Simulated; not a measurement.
## tetragonal ZrO2 (0 0 1) on diamond (0 0 1) (film strained to the substrate, faces as cut)

A periodic stack without vacuum, tetragonal ZrO2 (0 0 1) on diamond (0 0 1) (film strained to the substrate, faces as cut): substrate slab C32, film Zr6O10, surface cells [[0, -1], [2, 1]] and [[0, 1], [-1, 0]], film strained by -1.4 and -1.4 %, faces C/C and Zr/Zr as cut (like faces can put a slab off its formula).

The start was prepared with a machine-learned potential, and the result is one local minimum, with the in-plane cell held and forces under 0.04 eV/Å; the film can end far from its bulk form.

Values marked by level come from PBE (plane waves to 420 eV, PAW); HSE06 (plane waves to 420 eV, PAW). Geometries and values that name no level are of the first. Scalar-relativistic, without spin–orbit coupling; PBE gaps are too small against experiment. Its k-point mesh 7×7×1, Fermi–Dirac width 0.05 eV. HSE06 ran on meshes of its own (9×9×9, 5×5×3); its edges and gaps are taken over the mesh and over extra points off it, mostly where PBE has its edges.

| Item | Value |
|---|---|
| interface area | 12.8 Å² |
| period | 29.76 Å |
| gaps between the outermost planes at the two interfaces | 1.68 and 1.68 Å |
| C–Zr contacts across the interfaces within 1.22 times the sum of covalent radii | 12, mean 2.60 Å |
| Fermi level over the substrate's valence edge (PBE; the stack has a gap of 1.65 eV on its mesh, so the smearing sets where in that gap the level lies) | +0.55 eV |
| valence offset, film less substrate (PBE) | -2.81 eV |
| conduction offset (PBE) | -2.77 eV |
| valence offset, film less substrate (HSE06 edges on the PBE line-up) | -3.22 eV |
| conduction offset (HSE06 edges on the PBE line-up) | -2.70 eV |
| spin-polarised check at this geometry | falls back to no moment |
| levels of the stack inside the substrate's PBE gap summed over the k-points (0, 0, 0), (0.5, 0, 0), (0, 0.5, 0) and (0.5, 0.5, 0) (of the film's bands or of the interfaces) | 65 |

```
CELL_PARAMETERS angstrom
      3.57107    -0.00052    -0.06200
     -0.00085     3.57063    -0.08146
      1.10457     0.05163    29.75212
ATOMIC_POSITIONS crystal
  C  0.95181 0.90515 0.05514
  C  0.45061 0.40587 0.05485
  C  0.27209 0.08543 0.02609
  C  0.64491 0.70940 0.02716
  C  0.44182 0.91667 0.11512
  C  0.94090 0.41760 0.11636
  C  0.70607 0.17123 0.08576
  C  0.18698 0.65119 0.08577
  C  0.93161 0.92795 0.17577
  C  0.43155 0.42784 0.17577
  C  0.18738 0.17149 0.14575
  C  0.68553 0.67349 0.14580
  C  0.42185 0.93855 0.23576
  C  0.92174 0.43867 0.23581
  C  0.67705 0.18364 0.20578
  C  0.17630 0.68286 0.20578
  C  0.91240 0.94970 0.29580
  C  0.41165 0.44893 0.29580
  C  0.16695 0.19390 0.26577
  C  0.66684 0.69402 0.26582
  C  0.40316 0.95906 0.35578
  C  0.90132 0.46103 0.35584
  C  0.65714 0.20471 0.32581
  C  0.15709 0.70459 0.32581
  C  0.90167 0.98123 0.41581
  C  0.38272 0.46135 0.41581
  C  0.14780 0.21490 0.38523
  C  0.64688 0.71585 0.38646
  C  0.44334 0.92352 0.47444
  C  0.81732 0.54656 0.47548
  C  0.63813 0.22660 0.44673
  C  0.13700 0.72733 0.44645
  Zr 0.32939 0.52838 0.53181
  Zr 0.81621 0.03162 0.61840
  O  0.81821 0.52552 0.58051
  O  0.31627 0.02140 0.56921
  Zr 0.30053 0.55655 0.70654
  Zr 0.79076 0.07270 0.79494
  O  0.80670 0.54823 0.67005
  O  0.79472 0.56633 0.75875
  O  0.30856 0.04541 0.65517
  O  0.29705 0.06293 0.74275
  Zr 0.27484 0.59863 0.88311
  Zr 0.76134 0.10182 0.96973
  O  0.78263 0.58403 0.84636
  O  0.77513 0.60912 0.93238
  O  0.28464 0.08120 0.83142
  O  0.27295 0.10471 0.92095
```
